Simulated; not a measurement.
zinc blende InP, (001) cell, strained to GaAs -3.0% (held in plane at the lattice of GaAs strained by -3 %): strain -6.44 and -6.44 % in plane, +6.56 % along the normal after relaxing.

```
CELL_PARAMETERS angstrom
      3.94224     0.00000     0.00000
      0.00000     3.94224     0.00000
      0.00000     0.00000     6.34999
ATOMIC_POSITIONS crystal
  In 0.00000 0.00000 0.00000
  P  0.50000 0.00000 0.25000
  In 0.50000 0.50000 0.50000
  P  0.00000 0.50000 0.75000
```

Values marked by level come from PBE (plane waves to 420 eV, PAW); r2SCAN (plane waves to 500 eV, PAW); PBE with spin-orbit coupling (plane waves to 420 eV, PAW); HSE06 (plane waves to 420 eV, PAW); HSE06 with spin-orbit coupling (plane waves to 420 eV, PAW). Geometries and values that name no level are of the first. Values not marked SOC have no spin–orbit coupling; PBE gaps are too small against experiment. Its k-point mesh 8×8×5, Fermi–Dirac width 0.01 eV. HSE06 ran on meshes of its own (5×5×3, 4×4×3); its edges and gaps are taken over the mesh and over extra points off it, mostly where PBE has its edges.

All levels ran on one geometry.

| level | mesh | gap (eV) | valence edge over the mean potential (eV) | conduction edge (eV) |
|---|---|---|---|---|
| PBE | 8×8×5 | 0.47 | 4.10 | 4.57 |
| r2SCAN | 8×8×5 | 0.91 | 3.94 | 4.85 |
| HSE06 | 5×5×3 | ? | ? | ? |
| PBE+SOC | 8×8×5 | 0.45 | 4.12 | 4.57 |
| HSE06+SOC | 4×4×3 | ? | ? | ? |

Question: What belongs in the gaps?

Answer: 
- HSE06, gap (eV): 1.24
- HSE06, valence edge over the mean potential (eV): 3.70
- HSE06, conduction edge (eV): 4.94
- HSE06+SOC, gap (eV): 1.23
- HSE06+SOC, valence edge over the mean potential (eV): 3.73
- HSE06+SOC, conduction edge (eV): 4.95
